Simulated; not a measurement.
Several settings converged on a (111) slab of Na2Te (cut from a parent of space group no. 225; 6 atoms in the cell)

```
Na2Te
1.0
    5.15322     0.00000     0.00000
    2.57661     4.46282     0.00000
    0.00000     0.00000    20.31140
Na Te
4 2
Cartesian
  0.00000   0.00000   7.00000
  5.15323   2.97522   9.10379
  2.57661   1.48761  11.20761
  0.00000   0.00000  13.31140
  2.57661   1.48761   8.05191
  5.15323   2.97522  12.25950
```

Base method: LDA (PW92), default PAW files made with PBE (plane waves).

Base settings: basis.ecutwfc = 420 eV; kpoints.mp_grid.grid = 5 5 1; hamiltonian.xc = lda; hamiltonian.pseudopotentials = {kind: paw} (the program's default PAW files); scf.occupations.method = fermi_dirac; scf.occupations.width = 0.02 eV.

The count of work is k-points × plane waves × bands × iterations; it is no time. Core times come from one kind of shared machine, to one figure; runs under 30 s give none.

**The vacuum**

The mesh stays at the base's, so the ladder's end is converged at best in this setting alone.

Only quantities that move along the ladder and can be compared are tabulated.

```csv
vacuum between outermost atoms (Å),free energy less the last step's (meV/atom),largest difference of a force vector from the last step's (eV/Å),gap on the mesh (eV),count of work / last
3.0,23.02,0.308,1.425,0.26
4.0,4.88,0.050,1.462,0.28
5.0,1.93,0.011,1.576,0.35
6.0,0.92,0.004,1.691,0.34
7.0,0.43,0.002,1.778,0.37
8.0,0.19,0.001,1.832,0.39
10.0,0.05,0.000,1.880,0.45
12.0,0.02,0.000,1.893,0.50
14.0,0.02,0.000,1.896,0.56
17.0,0.02,0.000,1.897,0.64
20.0,0.02,0.000,1.897,0.73
25.0,0.02,0.000,1.897,0.86
30.0,0.00,0.000,1.897,1.0
```

Smallest vacuum between outermost atoms (Å) that holds the forces within 0.005 eV/Å of the last step, with all finer ones: 6.0, at 0.34 of the last step's count of work; the step before is off by 0.011 eV/Å.

Smallest vacuum between outermost atoms (Å) that holds the gap on the mesh within 0.05 eV of the last step, with all finer ones: 10.0, at 0.45 of the last step's count of work; the step before is off by 0.065 eV.

Smallest vacuum between outermost atoms (Å) that holds the free energy within 1 meV/atom of the last step, with all finer ones: 6.0, at 0.34 of the last step's count of work; the step before is off by 1.9 meV/atom.

**The plane-wave cutoff**

The mesh stays at the base's, so the ladder's end is converged at best in this setting alone.

Only quantities that move along the ladder and can be compared are tabulated.

```csv
basis.ecutwfc,free energy less the last step's (meV/atom),largest difference of a force vector from the last step's (eV/Å),gap on the mesh (eV),count of work / last
210 eV,2969.38,0.018,1.859,0.14
250 eV,552.83,0.007,1.888,0.16
295 eV,66.80,0.001,1.894,0.21
355 eV,2.68,0.000,1.896,0.27
420 eV,0.74,0.000,1.896,0.35
505 eV,0.27,0.000,1.896,0.47
630 eV,0.12,0.000,1.896,0.65
840 eV,0.00,0.000,1.896,1.0
```

Coarsest basis.ecutwfc that holds the gap on the mesh within 0.02 eV of the last step, with all finer ones: 250 eV, at 0.16 of the last step's count of work; the step before is off by 0.037 eV.

Coarsest basis.ecutwfc that holds the forces within 0.01 eV/Å of the last step, with all finer ones: 250 eV, at 0.16 of the last step's count of work; the step before is off by 0.018 eV/Å.

Coarsest basis.ecutwfc that holds the free energy within 5 meV/atom of the last step, with all finer ones: 355 eV, at 0.27 of the last step's count of work; the step before is off by 67 meV/atom.

**The depth of the relaxed slab**

On a (111) slab of Na2Te (cut from a parent of space group no. 225; 3 atoms in the cell), and deeper slabs.

In this ladder: relax = atoms; relax.f_tol = 0.02 eV/Å.

Surface energy = (E_slab − N e_bulk)/2A, with e_bulk from the bulk crystal on its finest mesh (120 k-points); errors per atom of slab and bulk, whose meshes differ, grow with N.

The mesh stays at the base's, so the ladder's end is converged at best in this setting alone.

Only quantities that move along the ladder and can be compared are tabulated.

| atoms | surface energy (J/m²) | gap on the mesh (eV) | relaxation steps | core time / last (rough) |
|---|---|---|---|---|
| 3 | 0.249 | 2.173 | 4 | – |
| 9 | 0.226 | 2.112 | 4 | 0.4 |
| 12 | 0.220 | 2.089 | 4 | 0.5 |
| 15 | 0.213 | 2.059 | 5 | 1 |

State of the gap on the mesh at the end of the ladder: still drifting one way, by 0.053 eV over the last two steps, so the last step is no safe reference.

State of the surface energy at the end of the ladder: still drifting one way, by 0.012 J/m² over the last two steps, so the last step is no safe reference.

On the base run: the starting cell comes from a database of computed structures (which also holds hypothetical and non-ambient phases and stackings), without a prior relaxation at this level. The slab is cut from that crystal, and its faces are unrelaxed. Its lattice was rescaled by up to half a per cent. Spin-orbit coupling is off. Spin polarisation is off, though cut faces can carry moments; a gap of a slab can lie between surface states. Another mesh or the band path of this cell gives a smaller gap, so this value is not converged in the mesh.

Keys are those of the program.
